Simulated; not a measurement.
# Short convergence ladders for a (001) slab of H2 (cut from a parent of space group no. 194; 8 atoms in the cell)

```
CELL_PARAMETERS angstrom
      3.82093     0.00000     0.00000
     -1.91047     3.30902     0.00000
      0.00000     0.00000    22.27028
ATOMIC_POSITIONS crystal
  H  0.33333 0.66667 0.31432
  H  0.66667 0.33333 0.46020
  H  0.66667 0.33333 0.42706
  H  0.33333 0.66667 0.34747
  H  0.33333 0.66667 0.53980
  H  0.66667 0.33333 0.68568
  H  0.66667 0.33333 0.65254
  H  0.33333 0.66667 0.57294
```

Base method: PBE (plane waves, PAW).

Base settings: basis.ecutwfc = 420 eV; kpoints.mp_grid.grid = 7 7 1; hamiltonian.xc = pbe; hamiltonian.pseudopotentials = {kind: paw} (the program's default PAW files); scf.occupations.method = fermi_dirac; scf.occupations.width = 0.05 eV.

The count of work is k-points × plane waves × bands × iterations; it is no time. 

**The vacuum**

The mesh stays at the base's, so the ladder's end is converged at best in this setting alone.

Only quantities that move along the ladder and can be compared are tabulated.

```csv
vacuum between outermost atoms (Å),largest difference of a force vector from the last step's (eV/Å),gap on the mesh (eV),count of work / last
3.0,0.008,9.014,0.30
4.0,0.002,8.845,0.32
5.0,0.001,8.854,0.35
6.0,0.001,8.930,0.37
7.0,0.000,9.006,0.40
8.0,0.000,9.067,0.42
10.0,0.000,9.144,0.48
12.0,0.000,9.180,0.53
14.0,0.001,9.197,0.58
17.0,0.001,9.208,0.66
20.0,0.000,9.211,0.74
25.0,0.002,9.212,0.87
30.0,0.000,9.212,1.0
```

Smallest vacuum between outermost atoms (Å) that holds the forces within 0.005 eV/Å of the last step, with all finer ones: 4.0, at 0.32 of the last step's count of work; the step before is off by 0.008 eV/Å.

Smallest vacuum between outermost atoms (Å) that holds the gap on the mesh within 0.02 eV of the last step, with all finer ones: 14.0; the step before is off by 0.032 eV.

**The plane-wave cutoff**

The mesh stays at the base's, so the ladder's end is converged at best in this setting alone.

Only quantities that move along the ladder and can be compared are tabulated.

```csv
basis.ecutwfc,free energy less the last step's (meV/atom),largest difference of a force vector from the last step's (eV/Å),gap on the mesh (eV),count of work / last
210 eV,117.66,0.019,9.154,0.13
250 eV,60.61,0.008,9.167,0.16
295 eV,27.65,0.003,9.186,0.21
355 eV,8.88,0.003,9.194,0.28
420 eV,2.36,0.002,9.197,0.35
505 eV,0.41,0.001,9.199,0.46
630 eV,0.10,0.000,9.199,0.65
840 eV,0.00,0.000,9.199,1.0
```

Coarsest basis.ecutwfc that holds the free energy within 2 meV/atom of the last step, with all finer ones: 505 eV; the step before is off by 2.4 meV/atom.

Coarsest basis.ecutwfc that holds the gap on the mesh within 0.01 eV of the last step, with all finer ones: 355 eV, at 0.28 of the last step's count of work; the step before is off by 0.014 eV.

Coarsest basis.ecutwfc that holds the forces within 0.01 eV/Å of the last step, with all finer ones: 250 eV, at 0.16 of the last step's count of work; the step before is off by 0.019 eV/Å.

**The depth of the relaxed slab**

On the (001) slab of H2 (cut from a parent of space group no. 194; 4 atoms in the cell), and deeper slabs.

In this ladder: relax = atoms; relax.f_tol = 0.02 eV/Å.

The mesh stays at the base's, so the ladder's end is converged at best in this setting alone.

Only quantities that move along the ladder and can be compared are tabulated.

```csv
atoms,gap on the mesh (eV),relaxation steps
4,9.161,3
12,9.060,8
16,9.007,3
20,8.990,3
```

Smallest size that holds the gap on the mesh within 0.05 eV of the last step, with all finer ones: 16; the step before is off by 0.070 eV.

On the base run: the starting cell comes from a database of computed structures (which also holds hypothetical and non-ambient phases and stackings), without a prior relaxation at this level. The slab is cut from that crystal, and its faces are unrelaxed. Its lattice was rescaled by up to half a per cent.

Keys are those of the program.
